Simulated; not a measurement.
Worked sum: reaction energy

Subject: the reaction energy. Reaction: 3 ZnO (wurtzite) + 2 C3H9Al (gas) → Al2O3 (corundum) + 3 C2H6Zn (gas). Negative: the products are lower in energy.

Al2O3 (corundum, R-3c), 10 atoms in the cell. Conventional cell: a = b = 4.8079 Å, c = 13.1226 Å, α = β = 90.00°, γ = 120.00°.

ZnO (wurtzite, P6₃mc), 4 atoms in the cell. Conventional cell: a = 3.2799 Å, b = 3.2799 Å, c = 5.2942 Å, α = 90.00°, β = 90.00°, γ = 120.00°.

Setting: static, neutral cells (PAW) whose structures rest at the PBE level. The program runs with its PAW set soft_1. Other levels take these structures. The lattices are those relaxed with PBE, so at other levels the solids can be strained, which adds to the spread. A dispersion term (D3(BJ), or D4 for r2SCAN) was computed beside these levels and is taken off wherever the name lacks it.

Total energies of the cells in eV, at zero smearing width. They compare only within one column; the weights balance every element.

```tsv
cell	atoms	weight	r2SCAN	r2SCAN+D4
Al2O3 (corundum)	10	+1	-5590.59884	-5591.60209
ZnO (wurtzite)	4	−3	-7789.82519	-7790.18364
C2H6Zn (gas)	9	+6	-3924.95328	-3924.98130
C3H9Al (gas)	13	−4	-1440.55290	-1440.60610
```

r2SCAN: (-5590.59884) − 3 × (-7789.82519) + 6 × (-3924.95328) − 4 × (-1440.55290) = -8.631 eV; dividing by 2 gives -4.32 eV.

r2SCAN+D4: (-5591.60209) − 3 × (-7790.18364) + 6 × (-3924.98130) − 4 × (-1440.60610) = -8.515 eV; dividing by 2 gives -4.26 eV.

What follows from the r2SCAN value: Per mole of the reaction as written, -4.316 eV × 96.485 = -416.4 kJ.
